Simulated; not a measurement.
# Response to strain in NaF

Take NaF in the rock salt structure (space group Fm-3m, No. 225; a = 4.701 Å) as the base.

Strains are applied to the cell and any free atomic positions relax.

Calculations: Kohn–Sham DFT with the PBE functional, run with PAW and 420 eV plane waves, no spin-orbit coupling.

Notes on the quantities. energy relative to the base: free energy F.

```csv
change,shortest interatomic distance,width of the top valence band,energy relative to the base,pressure
base,235.1 pm,0.53 eV,0 meV/atom,0.00 GPa
isotropic strain −2.00 %,230.4 pm,0.58 eV,+7.0 meV/atom,3.12 GPa
isotropic strain −1.00 %,232.7 pm,0.56 eV,+1.7 meV/atom,1.45 GPa
isotropic strain −0.50 %,233.9 pm,0.54 eV,+0.4 meV/atom,0.70 GPa
isotropic strain +0.50 %,236.2 pm,0.52 eV,+0.4 meV/atom,___
isotropic strain +1.00 %,237.4 pm,0.51 eV,+1.6 meV/atom,-1.25 GPa
isotropic strain +1.50 %,238.6 pm,0.50 eV,+3.5 meV/atom,-1.81 GPa
isotropic strain +2.00 %,239.8 pm,0.49 eV,+6.1 meV/atom,-2.33 GPa
isotropic strain +2.50 %,240.9 pm,0.48 eV,+9.3 meV/atom,-2.81 GPa
isotropic strain +3.00 %,242.1 pm,0.47 eV,+13 meV/atom,-3.25 GPa
```

**Question.** Complete the table.

**Answer.** 
- isotropic strain +0.50 %, pressure: -0.65 GPa

The levels and masses belong to the bands next to the band gap. Whether these cells are dynamically stable was not tested.
